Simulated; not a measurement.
Base system: Al in the fcc (Cu type) structure (space group Fm-3m, No. 225; a = 3.992 Å). Axes: x, y, z lie along the cube axes.

Level of theory: r2SCAN/PAW, no SOC.

Before the change:

The pressure is 0.0 GPa and the shortest interatomic distance is 2.823 Å.

The change: a pure shear with ε_xy = ε_yx = 0.0061, atoms relaxed at fixed cell.

**Question.** What happens to the pressure?

**Answer.** The pressure (mean of the normal stresses, compression positive) remains 0.0 GPa.

**Question.** Predict the new shortest interatomic distance.

**Answer.** The shortest interatomic distance drops by 0.017 Å to 2.806 Å.

Without a gap, meshes like the base's 20×20×20 leave anisotropic stresses uncertain by several tenths of a GPa, and small strain energies with them. The cells carry an imposed strain or load. No phonon test of stability was made.
